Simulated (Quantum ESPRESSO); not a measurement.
## Quantum ESPRESSO run on ScAl₃ (I4/mmm, 4 atoms in the cell): self-consistent single point

Method of the run: LDA (PW92), PseudoDojo standard norm-conserving (LDA) pseudopotentials (plane waves; Quantum ESPRESSO).

Input:

```fortran
&CONTROL
  calculation = 'scf'
  prefix = 'pwscf'
  outdir = './work'
  pseudo_dir = './'
  tprnfor = .true.
  tstress = .true.
/
&SYSTEM
  ibrav = 0
  nat = 4
  ntyp = 2
  ecutwfc = 80
  occupations = 'smearing'
  smearing = 'marzari-vanderbilt'
  degauss = 0.0147
/
&ELECTRONS
  conv_thr = 1.0d-10
  mixing_beta = 0.5
/
ATOMIC_SPECIES
Sc    44.9559  Sc.upf
Al    26.9815  Al.upf
ATOMIC_POSITIONS {crystal}
Sc    0.00000000    0.00000000    0.00000000
Al    0.75000000    0.25000000    0.50000000
Al    0.25000000    0.75000000    0.50000000
Al    0.50000000    0.50000000    0.00000000
K_POINTS {automatic}
10 10 10  0 0 0
CELL_PARAMETERS {angstrom}
  -2.01279500     2.01279500     4.42319500
   2.01279500    -2.01279500     4.42319500
   2.01279500     2.01279500    -4.42319500
```

Output (repeated stretches shortened):

```
     Message from routine setup:
     using ibrav=0 with symmetry is DISCOURAGED, use correct ibrav instead
     G-vector sticks info
     --------------------
     sticks:   dense  smooth     PW     G-vecs:    dense   smooth      PW
     Sum        2293    2293    743                46883    46883    8627

     bravais-lattice index     =            0
     lattice parameter (alat)  =       9.9399  a.u.
     unit-cell volume          =     483.7175 (a.u.)^3
     number of atoms/cell      =            4
     number of atomic types    =            2
     number of electrons       =        20.00
     number of Kohn-Sham states=           14
     kinetic-energy cutoff     =      80.0000  Ry
     charge density cutoff     =     320.0000  Ry
     scf convergence threshold =      1.0E-10
     mixing beta               =       0.5000
     number of iterations used =            8  plain     mixing
     Exchange-correlation= SLA  PW   NOGX NOGC
                           (   1   4   0   0   0   0   0)

     crystal axes: (cart. coord. in units of alat)
               a(1) = (  -0.382662   0.382662   0.840916 )
               a(2) = (   0.382662  -0.382662   0.840916 )
               a(3) = (   0.382662   0.382662  -0.840916 )

     reciprocal axes: (cart. coord. in units 2 pi/alat)
               b(1) = (  0.000000  1.306635  0.594590 )
               b(2) = (  1.306635  0.000000  0.594590 )
               b(3) = (  1.306635  1.306635  0.000000 )

     ./Sc.upf
     Pseudo is Norm-conserving + core correction, Zval = 11.0
     Using radial grid of 1622 points,  6 beta functions with:

     ./Al.upf
     Pseudo is Norm-conserving + core correction, Zval =  3.0
     Using radial grid of 1854 points,  6 beta functions with:

     atomic species   valence    mass     pseudopotential
     Sc               11.00    44.95590     Sc( 1.00)
     Al                3.00    26.98150     Al( 1.00)

     16 Sym. Ops., with inversion, found

   Cartesian axes

     site n.     atom                  positions (alat units)
         1        Sc     tau(   1) = (   0.0000000   0.0000000   0.0000000  )
         2        Al     tau(   2) = (  -0.0000000   0.3826624   0.4204578  )
         3        Al     tau(   3) = (   0.3826624  -0.0000000   0.4204578  )
         4        Al     tau(   4) = (   0.0000000   0.0000000   0.8409155  )

     number of k points=   102  Marzari-Vanderbilt smearing, width (Ry)=  0.0147

     Number of k-points >= 100: set verbosity='high' to print them.

     Dense  grid:    46883 G-vectors     FFT dimensions: (  60,  60,  60)

     Initial potential from superposition of free atoms

     starting charge      19.9912, renormalised to      20.0000

     Self-consistent Calculation

     iteration #  1     ecut=    80.00 Ry     beta= 0.50
     Davidson diagonalization with overlap
     ethr =  1.00E-02,  avg # of iterations =  2.4

     Threshold (ethr) on eigenvalues was too large:
     Diagonalizing with lowered threshold

     Davidson diagonalization with overlap
     ethr =  1.71E-04,  avg # of iterations =  5.7

     total energy              =    -111.01415486 Ry
     estimated scf accuracy    <       0.03014321 Ry

     iteration #  2     ecut=    80.00 Ry     beta= 0.50
     Davidson diagonalization with overlap
     ethr =  1.51E-04,  avg # of iterations =  3.4

     total energy              =    -111.01611173 Ry
     estimated scf accuracy    <       0.00842494 Ry

     iteration #  3     ecut=    80.00 Ry     beta= 0.50
     Davidson diagonalization with overlap
     ethr =  4.21E-05,  avg # of iterations =  3.5

     total energy              =    -111.01718861 Ry
     estimated scf accuracy    <       0.00135253 Ry

   [... 7 blocks of this kind left out ...]

     iteration # 11     ecut=    80.00 Ry     beta= 0.50
     Davidson diagonalization with overlap
     ethr =  3.74E-12,  avg # of iterations =  4.9

     total energy              =    -111.01737491 Ry
     estimated scf accuracy    <          5.4E-10 Ry

     iteration # 12     ecut=    80.00 Ry     beta= 0.50
     Davidson diagonalization with overlap
     ethr =  2.71E-12,  avg # of iterations =  3.6

     End of self-consistent calculation

     Number of k-points >= 100: set verbosity='high' to print the bands.

     the Fermi energy is     8.1017 ev

!    total energy              =    -111.01737492 Ry
     estimated scf accuracy    <          1.1E-11 Ry
     smearing contrib. (-TS)   =      -0.00010720 Ry
     internal energy E=F+TS    =    -111.01726771 Ry

     The total energy is F=E-TS. E is the sum of the following terms:
     one-electron contribution =     -44.81038148 Ry
     hartree contribution      =      28.78201696 Ry
     xc contribution           =     -22.74083497 Ry
     ewald contribution        =     -72.24806822 Ry

     convergence has been achieved in  12 iterations

     Forces acting on atoms (cartesian axes, Ry/au):

     atom    1 type  1   force =    -0.00000000   -0.00000000    0.00000000
   [... zero for the other atoms too ...]

     Total force =     0.000000     Total SCF correction =     0.000000

          total   stress  (Ry/bohr**3)                   (kbar)     P=      -48.69
  -0.00033936   0.00000000   0.00000000          -49.92        0.00        0.00
   0.00000000  -0.00033936   0.00000000            0.00      -49.92        0.00
   0.00000000   0.00000000  -0.00031423            0.00        0.00      -46.23

   JOB DONE.
```

The run converged in 12 iterations.

The starting cell comes from a database of computed structures (which also holds hypothetical and non-ambient phases and stackings), without a prior relaxation at this level. With a pressure of about -5 GPa the cell is away from its equilibrium volume at this level.

Cost on one core of a shared machine: roughly 4 min.
